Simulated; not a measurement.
Band-edge transport in semiconductors and insulators: GaN (P6_3mc) under several functionals (unnamed code with spin-orbit coupling). The PBE cell:

```
CELL_PARAMETERS angstrom
      3.21837     0.00000     0.00000
     -1.60919     2.78719     0.00000
      0.00000     0.00000     5.24317
ATOMIC_POSITIONS crystal
  Ga 0.66667 0.33333 0.49914
  Ga 0.33333 0.66667 0.99914
  N  0.66667 0.33333 0.87586
  N  0.33333 0.66667 0.37586
```

```tsv
Functional	cell relaxed with	volume (Å³/atom)	band gap	electron conductivity mass	hole conductivity mass	Seebeck coefficient, n-type 1e19 cm⁻³
PBE	PBE	11.76	1.71 eV	0.166 mₑ	1.60 mₑ	-98 μV/K
PBEsol	PBEsol	11.37	1.88 eV	0.179 mₑ	1.54 mₑ	-104 μV/K
r2SCAN	r2SCAN	11.37	2.35 eV	0.193 mₑ	1.52 mₑ	-111 μV/K
```

For the band gap, PBE gives 1.71 eV and r2SCAN 2.35 eV: PBE lies 27 % below.

The PBE and r2SCAN rows stand on cells whose volumes differ by 3.4 %, so the difference holds the effect of the cell as well as that of the functional.

Masses are for dilute carriers at 300 K, harmonic means over directions unless an axis is named. Seebeck coefficients are for the stated density at 300 K, with one relaxation time for all states and whether or not that doping can be reached.
